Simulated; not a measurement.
Base system: RbBr in the rock salt structure (space group Fm-3m, No. 225).

```
CELL_PARAMETERS angstrom
      0.00000     3.42164     3.42164
      3.42164     0.00000     3.42164
      3.42164     3.42164     0.00000
ATOMIC_POSITIONS crystal
  Rb 0.00000 0.00000 0.00000
  Br 0.50000 0.50000 0.50000
```

Cartesian axes are those of the cell as printed.

Method: PBEsol, no spin-orbit coupling.

It is then changed as follows: uniaxial strain ε_zz = −2.50 %, all other strain components held at zero; the atoms relax in the strained cell.

### Question
Predict the stress tensor and what it implies for the stiffness.

### Answer
Stress of the strained cell less that of the base (GPa, compression positive):
```
   0.11    0.00    0.00
   0.00    0.11    0.00
   0.00    0.00    1.01
```

Then −Δσ_ii/ε with ε = -0.0250 gives secant stiffness values (nonlinear terms included at this strain): C33 ≈ 40 GPa.

No phonon test of stability was made.
